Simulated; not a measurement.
Worked example: self-consistent single point of Cs₂NaBiF₆ (Fm-3m, 10 atoms in the cell) in the unnamed code.

Method of the run: PBEsol, default PAW files made with PBE (plane waves; the unnamed code).

The change in words: lattice scaled by 1.03. Reference geometry:
```yaml
crystal:
  lattice:
    - [0.00000, 4.51826, 4.51826]
    - [4.51826, 0.00000, 4.51826]
    - [4.51826, 4.51826, 0.00000]
  atoms:
    - { symbol: F, position: [0.76000, 0.24000, 0.24000] }
    - { symbol: F, position: [0.24000, 0.76000, 0.24000] }
    - { symbol: F, position: [0.24000, 0.76000, 0.76000] }
    - { symbol: F, position: [0.76000, 0.24000, 0.76000] }
    - { symbol: F, position: [0.24000, 0.24000, 0.76000] }
    - { symbol: F, position: [0.76000, 0.76000, 0.24000] }
    - { symbol: Na, position: [0.50000, 0.50000, 0.50000] }
    - { symbol: Bi, position: [0.00000, 0.00000, 0.00000] }
    - { symbol: Cs, position: [0.25000, 0.25000, 0.25000] }
    - { symbol: Cs, position: [0.75000, 0.75000, 0.75000] }
```

Reference input (self-consistent single point, DFT, PBEsol, plane waves, default PAW files made with PBE): basis.ecutwfc = 420 eV; kpoints.mp_grid.grid = 4 4 4; hamiltonian.xc = pbesol; hamiltonian.pseudopotentials = {kind: paw} (the program's default PAW files); scf.occupations.method = methfessel_paxton; scf.occupations.width = 0.1 eV. This run's input differs from it in these lines:

```diff
@@ -3,5 +3,5 @@
   lattice:
-    - [0.00000000, 4.51826400, 4.51826400]
-    - [4.51826400, 0.00000000, 4.51826400]
-    - [4.51826400, 4.51826400, 0.00000000]
+    - [0.00000000, 4.65381200, 4.65381200]
+    - [4.65381200, 0.00000000, 4.65381200]
+    - [4.65381200, 4.65381200, 0.00000000]
   atoms:
```

Log, with long lists cut:

```
SCF iter   1: F=—  HF=-29701.906393 eV  |F-HF|=—  |Δ(HF+E_count)|=         —  Δρ=1.12e-2  dr2=1.69e-1  ethr=1.77e-3  ⟨swp⟩=9.6  Hψ=2069  notcnv=0
all-band conjugate gradients solve this SCF's bands
preconditioner: auto → Resta (q_TF=auto, 2.358 Å⁻¹)
SCF iter   2: F=—  HF=-29701.861596 eV  |F-HF|=—  |Δ(HF+E_count)|=   4.48e-2  S|Δr|=    0.00e0  Δρ=3.10e-3  dr2=8.61e-3  ethr=2.02e-4  ⟨swp⟩=2.0  Hψ=837  notcnv=0  defer=17
   [... lines left out ...]
SCF iter   5: F=—  HF=-29701.860039 eV  |F-HF|=—  |Δ(HF+E_count)|=   2.73e-4  S|Δr|=    0.00e0  Δρ=2.92e-5  dr2=1.99e-6  ethr=3.63e-8  ⟨swp⟩=2.0  Hψ=731  notcnv=0  defer=17
SCF iter   6: F=—  HF=-29701.860041 eV  |F-HF|=—  |Δ(HF+E_count)|=   2.52e-6  S|Δr|=    0.00e0  Δρ=9.00e-6  dr2=2.05e-7  ethr=2.37e-9  ⟨swp⟩=2.0  Hψ=707  notcnv=0  defer=17
SCF iter   7: F=-29701.860041 eV  HF=-29701.860041 eV  |F-HF|=6.30e-9  |Δ(HF+E_count)|=   1.98e-7  S|Δr|=    0.00e0  Δρ=1.67e-6  dr2=8.38e-9  ethr=1.19e-10  ⟨swp⟩=10.4  Hψ=1784  notcnv=0
SCF 1 converged in 7 iterations: F = -29701.860041 eV  dr2 = 8.38e-9
Stability not checked (fill_not_monotonic)
Free energy (F): -29701.860041 eV
Internal energy: -29701.860041 eV  (E = F + TS)
E sigma→0 (E₀):  -29701.860041 eV
Fermi energy:    6.226941 eV
--- Forces (eV/Å), atoms counted from 1 ---
  atom   1  F      0.52363548    -0.00000000    -0.00000000
  atom   2  F      0.00000000     0.52363548     0.00000000
  atom   3  F     -0.52363548    -0.00000000    -0.00000000
  atom   4  F     -0.00000000    -0.52363548     0.00000000
  atom   5  F      0.00000000    -0.00000000     0.52363548
   [... lines left out ...]
  atom  10  Cs     0.00000000     0.00000000    -0.00000000
--- Stress (GPa, compression-positive) ---
       -0.045261      -0.000000       0.000000
        0.000000      -0.045261      -0.000000
        0.000000       0.000000      -0.045261
  P = ⅓ Tr σ = -0.0453 GPa (-0.453 kbar)
  The stress holds the Pulay correction. Without it, at fixed plane waves, as pw.x and ABINIT print it: P = -0.4395 GPa
```

The run converged in 7 iterations. Against the reference run the free energy drops by 25.3 meV/atom, the pressure goes from 5.21 to -0.05 GPa, the largest force goes from 1.388 to 0.524 eV/Å and the gap on the mesh goes from 4.806 to 4.888 eV.

The starting cell comes from a database of published, mostly measured structures (it also holds non-ambient and calculated ones), without a prior relaxation at this level. Its lattice was rescaled by a random factor within 2.5 % of one. For this run, on top of that: lattice scaled by 1.03. Spin-orbit coupling is off. The unnamed code's pressure includes its estimate of the finite-basis (Pulay) stress.

Keys are those of the unnamed code.
